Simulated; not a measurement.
The slab is C(111) 1x1 surface, 12 top atoms, 3 bilayers, bottom bilayer H-capped and fixed, every top atom capped by H; cell 7.5 x 8.7 Å; two neighbouring H replaced by NH2; about 5 Å thick over the host's atoms, 36 atoms held. Calculation: PBE-D3(BJ) (plane waves to 420 eV, PAW). Sampling: 2x1x1 k points. The slab states were run without spin polarisation. Results hold for this slab, coverage and mesh. No zero-point or entropy terms are included. Each state was relaxed from one prepared geometry.

One NH3 a cell is brought to the surface left by an earlier step (the surface fragment of SiH4 exchanges a second ligand with a neighbouring N-H group), after H2 has left. Relaxed result near the molecule:

```
atom     x (Å)  y (Å)   z (Å)
------  ------  -----  ------
C(1)     1.252  2.165   6.765
H(29)   -0.026  4.370   7.811
H(30)    1.241  6.546   7.807
C(34)    2.518  2.902   6.258
H(45)    2.529  8.700   7.807
H(46)    3.824  2.149   7.818
C(47)    2.523  4.364   6.768
H(61)    3.806  6.576   7.804
N(94)    2.573  4.407   8.233
H(96)    2.811  5.313   8.634
N(97)    1.245  2.100   8.234
H(99)    0.632  1.378   8.594
Si(a0)   1.888  3.271   9.297
H(a2)    0.847  3.879  10.212
H(a4)    2.897  2.655  10.236
N(c0)    2.638  6.887  10.226
H(c1)    3.258  6.881  11.038
H(c2)    2.599  7.855   9.900
H(c3)    1.704  6.659  10.574
```

What is the adsorption energy against the free NH3 and the slab before, and how much of it is dispersion?

-0.33 eV (negative: bound); the D3 term gives -0.17 eV of it. Its closest contacts to the rest of the cell: N(c0)...H(96) 2.25 Å, H(c2)...H(45) 2.26 Å, H(c3)...H(96) 2.61 Å.
